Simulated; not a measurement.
Consider a 32-atom cell of (Al,Ti)N in the rock salt structure, site fractions Al 0.625, Ti 0.375, short-range order -0.02 in the first shell of the mixed sites (0 is random, a negative value favours unlike neighbours), space group P-1 at the end. Its start:

```xyz
32
Lattice="-4.1319 4.1622 4.1182 4.1782 -4.1753 4.1776 4.1259 4.1693 -4.1312" Properties=species:S:1:pos:R:3 pbc="T T T"
Ti     4.1892     2.0913    -2.0222
Ti     4.1018    -0.0111    -0.0087
Al     4.1894    -2.0909     2.1308
Al     2.0213     4.1614    -2.1101
Al    -0.0243     0.0018    -0.0304
Al     2.0189     2.0952     0.0022
Ti     2.0361    -0.0289     2.0579
Al     4.1577     2.0704     2.0975
Al     2.1709    -2.1068     4.1887
Al     0.0014     4.1720    -0.0102
Ti     0.0096     2.0712     2.1485
Al     2.1403     4.1472     2.0851
Ti     0.0236     0.0019     4.0701
Al     2.1379     2.0810     4.1974
Al    -2.1377     4.1799     2.0299
Ti    -2.0029     2.1020     4.1607
N      2.1683    -0.0055     4.2257
N     -2.1351     2.0786     1.9929
N      2.0111     4.1052     0.0089
N      0.1301     2.0751     4.2632
N      2.1481     2.1372     2.0784
N      0.0356    -0.0180     6.2684
N     -0.0621     6.2450    -0.0713
N      1.9736     0.0803    -0.0815
N      0.0123     4.1639     1.9988
N      2.1916    -2.1694     2.1818
N      6.2816    -0.0097     0.0320
N     -0.0024     2.0911    -0.0498
N      2.0094     2.0899    -2.0629
N     -0.0968    -0.0020     1.9554
N      4.1469     2.0785     0.0885
N      4.2213    -0.0026     2.1587
```

Calculation: PBE (plane waves to 420 eV, PAW). Spin–orbit coupling is left out; the runs are not spin-polarised. Its k-point mesh 4×4×4, Fermi–Dirac width 0.05 eV.

### Question
Predict the alloy's volume and bond lengths.

### Answer
```
Property                                                                                                                                                                                               Result
---------------------------  --------------------------------------------------------------------------------------------------------------------------------------------------------------------------------
volume per atom                                                                                                                                                                                       8.94 Å³
Al–N bonds                                                                                                                                                       2.049 Å on average, from 1.990 to 2.114 (60)
N–Ti bonds                                                                                                                                                       2.125 Å on average, from 2.033 to 2.198 (36)
```
